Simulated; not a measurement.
Amorphous cells of 8 compositions: the gap between the highest filled and lowest empty level at the zone centre, by PBE and by a single point of HSE06 on the same geometry (PBE, scalar-relativistic without spin-orbit coupling (plane waves to 420 eV, PAW); exact exchange cut at the cells' faces). The networks come from melt-quench runs on the CHGNet potential or by ab initio MD at compositions and starting densities chosen by hand, with anions pushed apart in the CHGNet dynamics, and DFT then relaxed them. The cells are small and were quenched far faster than real films, so single cells scatter. Defect or tail levels can set these gaps. The rows are the first to finish with both values and no moments.

```json
[
 {"cell": "A (In12Ga12Zn12O49, 5.58 g/cm3)", "PBE gap x (eV)": "0.56", "HSE06 gap y (eV)": "2.17"},
 {"cell": "B (Ga24O38Zr, 5.02 g/cm3)", "PBE gap x (eV)": "1.92", "HSE06 gap y (eV)": "3.63"},
 {"cell": "C (Al60O96H12, 2.86 g/cm3)", "PBE gap x (eV)": "3.15", "HSE06 gap y (eV)": "4.80"},
 {"cell": "D (Al54O81, 3.10 g/cm3)", "PBE gap x (eV)": "3.25", "HSE06 gap y (eV)": "4.96"},
 {"cell": "E (Al28O44Ti, 3.10 g/cm3)", "PBE gap x (eV)": "3.38", "HSE06 gap y (eV)": "5.08"},
 {"cell": "F (Hf27O54, 8.70 g/cm3)", "PBE gap x (eV)": "3.65", "HSE06 gap y (eV)": "withheld"},
 {"cell": "G (Hf18O41P2, 8.28 g/cm3)", "PBE gap x (eV)": "3.92", "HSE06 gap y (eV)": "5.55"},
 {"cell": "H (Hf18O37Ca, 8.78 g/cm3)", "PBE gap x (eV)": "4.02", "HSE06 gap y (eV)": "5.57"}
]
```

Question: Fit a straight line through the 7 full rows and predict the withheld value for F (Hf27O54, 8.70 g/cm3).

Answer: Means: x = 2.886, y = 4.537. Slope = Σ(Δx Δy) / Σ(Δx²) = 9.092 / 9.145 = 0.994; the r.m.s. residual is 0.055. Prediction: 4.537 + 0.994 × (3.65 − 2.886) = 5.30. The run gave 5.25, 0.05 below the line.
